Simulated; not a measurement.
The reference is PbTiO3 in the cubic perovskite structure (space group Pm-3m, No. 221; a = 3.920 Å).

The other end (x = 1) is TiCO$_{3}$ in the cubic perovskite structure (space group Pm-3m, No. 221; the moment on C opposes those on O and nearly cancels them): 10.91 Å³/atom, gap zero; this end is a hypothetical structure, with carbon on the 12-fold site of Pb.

The values are results of PBEsol, PAW, 420 eV (no SOC), earlier PAW set, not measurements.

Before the change:

```
Item                              Value
-----------------------------  --------
Shortest interatomic distance  196.0 pm
```

Perturbation: C replaces 50.0 % of the Pb, ordered in a cell of 10 atoms (starting symmetry P4/mmm) and relaxed in cell and positions with this symmetry kept. The mixed cell is hypothetical too: symmetry holds carbon on the 12-fold site, far from the short C–O bonds of real carbonates.

Starting cell:

```xyz
10
Lattice="-3.8568 0.0000 0.0000 0.0000 -3.8568 0.0000 0.0000 0.0000 7.7136" Properties=species:S:1:pos:R:3 pbc="T T T"
Pb     0.0000     0.0000     0.0000
C      0.0000     0.0000     3.8568
Ti    -1.9284    -1.9284     1.9284
Ti    -1.9284    -1.9284     5.7852
O      0.0000    -1.9284     1.9284
O      0.0000    -1.9284     5.7852
O     -1.9284    -1.9284     0.0000
O     -1.9284    -1.9284     3.8568
O     -1.9284     0.0000     1.9284
O     -1.9284     0.0000     5.7852
```

Question: Predict the new shortest interatomic distance and gap character.

Answer: The shortest interatomic distance falls by 11.9 pm (196.0 pm → 184.1 pm); the gap character (in this cell's own zone, which can be folded) comes out as indirect, X → k = (1/4, 1/4, -1/2) in the run's primitive reciprocal basis.

The magnetic state is the one reached from the starting moments; the real material's order can differ, and small cells can't hold many antiferromagnetic ones. These are small ordered cells, not random alloys; other orderings at the same x differ. With Pb present, leaving out spin-orbit coupling can change the band edges. No phonon test of stability was made. Starting moments died away, wholly or in part, for Pb → C; another magnetic solution may exist. No Hubbard U is applied, and correlation can decide whether such a compound is a metal. Spin-polarised in the final run: TiCO3; the other runs are not. Many cubic perovskites are stable only at high temperature; tilts and polar distortions were not tested. This is not the structure that PbTiO3 has at room temperature and ambient pressure. A zero or small gap of Ti2PbCO6 can be the functional's error rather than a property of the material. Labels are those of the standard path for the cell's own space group.
